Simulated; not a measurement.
A periodic cell of Y (hcp) whose third vector is tilted, so that it holds one planar fault; atoms relaxed along the normal.

```xyz
12
Lattice="3.6530 0.0000 0.0000 0.0000 5.7021 0.0000 1.5221 0.0000 18.9814" Properties=species:S:1:pos:R:3 pbc="T T T"
Y      1.8265     0.0000     2.7316
Y      1.8265     2.8510     0.7627
Y      0.0000     0.0000    18.2187
Y      0.0000     2.8510     3.7973
Y      1.8265     0.0000     8.9717
Y      1.8265     2.8510     6.8942
Y      0.0000     0.0000     5.8512
Y      0.0000     2.8510    10.0097
Y      1.8265     0.0000    15.1841
Y      1.8265     2.8510    13.1302
Y      0.0000     0.0000    12.0872
Y      0.0000     2.8510    16.2498
```

k-points: Γ-centred 11×7×2 mesh; occupations: Fermi-Dirac, 0.10 eV; spin polarisation not allowed. Scalar-relativistic, no spin-orbit coupling.

### Question
By how much is the crystal slipped, and what fault energy does PBE run with an electronic-structure code give against the unslipped cell?

### Answer
On the prismatic {10-10} plane the upper crystal moved by 5/12 of 1/3<11-20>, a shift of (1.52, 0.00) Å; the fault energy is 842 mJ/m² at the held height of the stack.
